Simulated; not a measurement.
A structure of (HgSe)7/(AgI)7 zinc blende (110) superlattice on HgSe (AgI held in this type, which need not be the stable form) off equilibrium:

```xyz
28
Lattice="4.4279 0.0000 0.0000 0.0000 6.2572 0.0000 0.0000 0.0000 32.5056" Properties=species:S:1:pos:R:3 pbc="T T T"
Hg     0.0000     0.0000     0.0000
Se     2.2140     1.5643     0.0000
Hg     2.2140     3.1286     2.2140
Se     0.0000     4.6929     2.2140
Hg     0.0000     0.0000     4.4279
Se     2.2140     1.5643     4.4279
Hg     2.2140     3.1286     6.6418
Se     0.0000     4.6929     6.6418
Hg     0.0000     0.0000     8.8558
Se     2.2140     1.5643     8.8558
Hg     2.2140     3.1286    11.0698
Se     0.0000     4.6929    11.0698
Hg     0.0000     0.0000    13.2837
Se     2.2140     1.5643    13.2837
Ag     2.2140     3.1286    15.6055
I      0.0000     4.6929    15.6055
Ag     0.0000     0.0000    18.0352
I      2.2140     1.5643    18.0352
Ag     2.2140     3.1286    20.4649
I      0.0000     4.6929    20.4649
Ag     0.0000     0.0000    22.8946
I      2.2140     1.5643    22.8946
Ag     2.2140     3.1286    25.3243
I      0.0000     4.6929    25.3243
Ag     0.0000     0.0000    27.7540
I      2.2140     1.5643    27.7540
Ag     2.2140     3.1286    30.1837
I      0.0000     4.6929    30.1837
```

All values below come from PBE (plane waves to 420 eV, PAW). No spin–orbit coupling. Its k-point mesh 7×5×1, Fermi–Dirac width 0.01 eV.

Q: What forces act on the atoms (eV/Å, in the order given), and what is the pressure?

A: 
```csv
atom,Fx,Fy,Fz
Hg1,0.000,0.684,0.798
Se2,0.000,0.019,-0.447
Hg3,0.000,-0.043,-0.039
Se4,0.000,-0.086,-0.058
Hg5,0.000,0.045,0.016
Se6,0.000,-0.013,0.024
Hg7,0.000,-0.015,0.000
Se8,0.000,-0.007,0.000
Hg9,0.000,0.045,-0.016
Se10,0.000,-0.013,-0.024
Hg11,0.000,-0.043,0.039
Se12,0.000,-0.086,0.058
Hg13,0.000,0.684,-0.798
Se14,0.000,0.019,0.447
Ag15,0.000,-0.766,-0.399
I16,0.000,0.137,0.623
Ag17,0.000,-0.437,0.016
I18,0.000,0.479,0.026
Ag19,0.000,-0.465,-0.006
I20,0.000,0.457,-0.007
Ag21,0.000,-0.451,0.000
I22,0.000,0.454,0.000
Ag23,0.000,-0.465,0.006
I24,0.000,0.457,0.007
Ag25,0.000,-0.437,-0.016
I26,0.000,0.479,-0.026
Ag27,0.000,-0.766,0.399
I28,0.000,0.137,-0.623
```

Pressure: 1.57 GPa.
